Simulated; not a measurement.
A structure of (Sr,Ba)HfO3 alloy cell BaHf2SrO6 (perovskite start) off equilibrium:

```yaml
crystal:
  lattice:
    - [4.17433, 4.17527, -0.00005]
    - [-4.17429, 4.17523, 0.00030]
    - [-0.00035, 0.00025, 8.34968]
  atoms:
    - { symbol: Ba, position: [0.00620, 0.99850, 0.99998] }
    - { symbol: Sr, position: [0.00598, 0.99961, 0.49961] }
    - { symbol: Ba, position: [0.50581, 0.49797, 0.00056] }
    - { symbol: Sr, position: [0.50386, 0.49687, 0.50183] }
    - { symbol: Hf, position: [0.50566, 0.99847, 0.25337] }
    - { symbol: Hf, position: [0.50587, 0.99781, 0.74710] }
    - { symbol: Hf, position: [0.00601, 0.49856, 0.25337] }
    - { symbol: Hf, position: [0.00619, 0.49783, 0.74719] }
    - { symbol: O, position: [0.51311, 0.99676, 0.00005] }
    - { symbol: O, position: [0.49426, 0.00116, 0.50016] }
    - { symbol: O, position: [0.99840, 0.49918, 0.99984] }
    - { symbol: O, position: [0.01776, 0.49465, 0.49995] }
    - { symbol: O, position: [0.24885, 0.75624, 0.25257] }
    - { symbol: O, position: [0.25457, 0.74907, 0.74762] }
    - { symbol: O, position: [0.76311, 0.24208, 0.26101] }
    - { symbol: O, position: [0.75733, 0.24667, 0.73927] }
    - { symbol: O, position: [0.26254, 0.25534, 0.25049] }
    - { symbol: O, position: [0.25691, 0.24872, 0.74883] }
    - { symbol: O, position: [0.74976, 0.74259, 0.26130] }
    - { symbol: O, position: [0.75535, 0.74742, 0.73803] }
```

Computed with PBE (plane waves to 420 eV, PAW). No spin–orbit coupling. Its k-point mesh 4×4×3, Fermi–Dirac width 0.01 eV.

Question: What forces act on the atoms (eV/Å, in the order given), and what is the pressure?

Answer: 
| atom | Fx | Fy | Fz |
|---|---|---|---|
| Ba1 | 0.015 | 0.014 | 0.007 |
| Sr2 | 0.013 | 0.017 | 0.012 |
| Ba3 | -0.021 | -0.008 | 0.002 |
| Sr4 | 0.003 | -0.010 | -0.025 |
| Hf5 | 0.006 | 0.017 | 0.051 |
| Hf6 | 0.000 | -0.001 | -0.053 |
| Hf7 | -0.014 | 0.007 | 0.048 |
| Hf8 | -0.033 | -0.003 | -0.079 |
| O9 | 0.024 | 0.038 | 0.004 |
| O10 | -0.043 | -0.038 | -0.013 |
| O11 | -0.023 | -0.025 | 0.028 |
| O12 | 0.041 | 0.067 | 0.019 |
| O13 | -0.012 | -0.043 | -0.038 |
| O14 | 0.037 | 0.022 | 0.033 |
| O15 | 0.017 | -0.054 | -0.020 |
| O16 | -0.030 | -0.009 | 0.010 |
| O17 | 0.012 | 0.061 | -0.061 |
| O18 | -0.012 | 0.026 | 0.071 |
| O19 | 0.011 | -0.046 | 0.035 |
| O20 | 0.009 | -0.030 | -0.029 |

Pressure: 0.29 GPa.
